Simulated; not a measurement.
This concerns the energy change on adding Ir to slab B from Ir (fcc). Reaction: cell B + Ir (fcc) → cell A. The sign is products less reactants.

Cell A: a stack of composition IrSi15H8O34 on the in-plane vectors of Ir (fcc, Fm-3m) (111), but not a cut of that crystal, 58 atoms, rectangular cell of 8.21 × 9.48 Å (77.9 Å²), symmetry P1 within 0.02 Å, 10.6 Å thick under 18 Å of vacuum, so it may be strained; planes from bottom to top: H3O2 | Si2HO4 | Si5O8 | O | O3 | IrSi8O13 | H2O3 | H2, its two faces unlike (dipole correction applied); a model cell; against B it holds one Ir atom more; spin state with PBE: run without spin, though its electron count is odd, so an unpaired electron is left out and a spin-polarised state may lie lower, k-point mesh 5×4×1.
```
CELL_PARAMETERS angstrom
      8.21323     0.00000     0.00000
      0.00000     9.48382     0.00000
      0.00000     0.00000    28.15095
ATOMIC_POSITIONS crystal
  O  0.07483 0.32143 0.53291
  O  0.77365 0.86799 0.56692
  O  0.55031 0.63352 0.50659
  O  0.08898 0.10809 0.41818
  O  0.60616 0.08891 0.41735
  O  0.57975 0.99991 0.50529
  O  0.18735 0.37230 0.39447
  O  0.12742 0.58011 0.45025
  O  0.55320 0.30390 0.36377
  O  0.37260 0.24689 0.56331
  O  0.38516 0.79064 0.57033
  O  0.44912 0.55819 0.42174
  O  0.31570 0.02562 0.62033
  O  0.03253 0.82920 0.42390
  O  0.32857 0.37006 0.47892
  O  0.07777 0.89821 0.58109
  O  0.08435 0.20211 0.32782
  O  0.94652 0.74012 0.50783
  O  0.75853 0.09334 0.33338
  O  0.84779 0.13341 0.53520
  O  0.61333 0.09177 0.59498
  O  0.23608 0.92766 0.35801
  O  0.56933 0.57519 0.59939
  O  0.58750 0.81423 0.43293
  O  0.79249 0.61471 0.43888
  O  0.86096 0.27983 0.39338
  O  0.86595 0.65515 0.61555
  O  0.32494 0.95494 0.44938
  O  0.78436 0.39165 0.57016
  O  0.29742 0.52096 0.55646
  Si 0.25367 0.86895 0.60606
  Si 0.27462 0.47294 0.43465
  Si 0.97232 0.68940 0.45397
  Si 0.45586 0.63610 0.55729
  Si 0.94551 0.77416 0.56515
  Si 0.43677 0.15560 0.60932
  Si 0.52360 0.96827 0.45104
  Si 0.16975 0.95160 0.41247
  Si 0.75022 0.51310 0.61022
  Si 0.92254 0.26512 0.56538
  Si 0.59592 0.65043 0.44969
  Si 0.26714 0.35744 0.53335
  Si 0.05626 0.24444 0.38417
  Si 0.70535 0.01974 0.54974
  Si 0.69496 0.19146 0.37860
  H  0.58694 0.39771 0.35463
  H  0.98532 0.15973 0.31478
  H  0.69101 0.01391 0.32453
  H  0.21099 0.00694 0.33711
  O  0.24906 0.77374 0.65549
  H  0.17853 0.80980 0.68029
  O  0.44757 0.25158 0.65709
  H  0.54365 0.31109 0.66098
  O  0.74483 0.42726 0.66185
  H  0.75461 0.48596 0.68989
  O  0.98728 0.21853 0.61812
  H  0.93102 0.26352 0.64443
  Ir 0.08916 0.58062 0.59406
```

Cell B: a stack of composition Si15H8O34 on the in-plane vectors of Ir (fcc, Fm-3m) (111), but not a cut of that crystal, 57 atoms, rectangular cell of 8.21 × 9.48 Å (77.9 Å²), symmetry P1 within 0.02 Å, 10.5 Å thick under 18 Å of vacuum, so it may be strained; planes from bottom to top: H3O2 | Si2HO4 | Si5O8 | O | O3 | Si8O13 | H2O3 | H2, its two faces unlike (dipole correction applied); a model cell; spin state with PBE: run without spin, k-point mesh 5×4×1.
```xyz
57
Lattice="8.2132 0.0000 0.0000 0.0000 9.4838 0.0000 0.0000 0.0000 28.1510" Properties=species:S:1:pos:R:3 pbc="T T T"
O      0.6390     3.1301    15.2143
O      6.3574     8.2218    15.7467
O      4.5031     6.1184    14.2198
O      0.7233     1.0830    11.8626
O      4.9508     0.8494    11.5435
O      4.8740     9.5633    14.0376
O      1.5612     3.5159    11.0608
O      1.0883     5.5812    12.5022
O      4.6238     3.0269    10.0434
O      3.1558     2.5006    15.8475
O      3.1784     7.5579    16.0381
O      3.7549     5.2065    11.8540
O      2.4359     0.3535    17.2594
O      0.1798     8.0067    12.3819
O      2.5816     3.5195    13.4796
O      0.6384     8.1192    16.5536
O      0.7177     1.7980     9.2622
O      7.9957     6.5283    14.5524
O      6.1885     1.0337     9.1887
O      7.0332     1.2609    15.0983
O      4.9667     0.7713    16.6323
O      1.6251     8.6205    10.2198
O      4.6911     5.5338    16.8129
O      4.7818     7.7190    12.0584
O      6.5294     5.8944    12.4481
O      7.0746     2.6501    11.0277
O      7.2697     6.0779    17.0499
O      2.6933     9.1103    12.6448
O      6.4326     3.6689    16.1048
O      2.4232     5.0640    15.5937
Si     2.1566     8.2488    17.1096
Si     2.2509     4.4768    12.2019
Si     8.0190     6.5030    12.9260
Si     3.7022     6.0740    15.6412
Si     7.6354     7.2474    15.9585
Si     3.5729     1.4951    17.0609
Si     4.3210     9.2136    12.5510
Si     1.3059     9.0486    11.7693
Si     6.1453     4.9042    17.1164
Si     7.5871     2.5006    16.0032
Si     4.8938     6.2005    12.6339
Si     2.1936     3.5324    15.0620
Si     0.4663     2.3048    10.8120
Si     5.8017     0.2145    15.3559
Si     5.6932     1.8980    10.5116
H      4.5157     3.8409    10.5658
H      8.0922     1.4997     8.8526
H      5.6372     0.2903     8.9063
H      1.4945     9.3583     9.5919
O      2.3617     7.4700    18.5401
H      1.9549     7.8880    19.3116
O      3.7390     2.2624    18.4892
H      4.4633     2.9081    18.5782
O      6.1316     4.2086    18.6261
H      6.1095     4.8148    19.3813
O     -0.2074     2.0164    17.5116
H     -0.6688     2.4795    18.2297
```

Reference: Ir (fcc, Fm-3m), 12 atoms in the cell, the relaxed perfect crystal repeated, atoms not moved again; spin state with PBE: run without spin, k-point mesh 5×4×16 on the run's own vectors.

Plane-wave PAW calculations with the program, its default PAW set, cutoff 420 eV, 500 eV for r2SCAN. The structures are at rest with PBE, within the held lattices; other levels are single points on them. Neutral cells; Fermi-Dirac smearing of at most 0.10 eV in the solids, energies taken to zero width. The lattices are those relaxed with PBE or held as stated, so at other levels the solids can be strained, which adds to the spread. Larger cells are relaxed on a coarser mesh till forces fall under 0.03 eV/Å, which some starts already meet. A dispersion term (D3(BJ), or D4 for r2SCAN) was computed beside these levels and is taken off wherever the name lacks it. The PAW files were made for PBE and serve at the other functionals too. Space groups of crystals are read within 0.01 Å. Nuclei at rest; no vibrational terms. Cells are local rest points, mostly with their start's symmetry. Spin-orbit coupling is left out. The d electrons get no Hubbard U. Values are for these cell sizes.

Question: Predict the value from PBE.

Answer: 6.71 eV, for cell B + Ir (fcc) → cell A, all without spin. Letting cell A polarise could lower this value.

Question: List the value at the remaining levels and say how far they part.

Answer: 
```
Functional  value (eV)  less PBE
----------  ----------  --------
r2SCAN            6.95      0.24
```

The levels shown span 0.24 eV, from PBE (6.71) to r2SCAN (6.95).
